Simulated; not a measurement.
## ZrS2: response to strain

Take ZrS2 in the CdI2 type structure (space group P-3m1, No. 164; a = 3.5781 Å, c = 5.5401 Å; layered, stacked along the Cartesian z axis) as the base.

Strains are applied to the cell and any free atomic positions relax.

Level of theory: plane-wave PAW DFT at the PBEsol-D3(BJ) level (unnamed code 420 eV), no SOC.

Candidates:
(a) isotropic strain −1.00 %
(b) isotropic strain +2.00 %
(c) isotropic strain −3.00 %
(d) isotropic strain +2.50 %

Notes on the quantities. energy relative to the base: free energy F.

Order them by energy relative to the base, highest first.

(c) isotropic strain −3.00 % (+30 meV/atom), (d) isotropic strain +2.50 % (+17 meV/atom), (b) isotropic strain +2.00 % (+11 meV/atom), (a) isotropic strain −1.00 % (+3.1 meV/atom)

The mesh was chosen for an insulator and is coarse for the gapless case. Whether these cells are dynamically stable was not tested. All final runs are without spin polarisation.
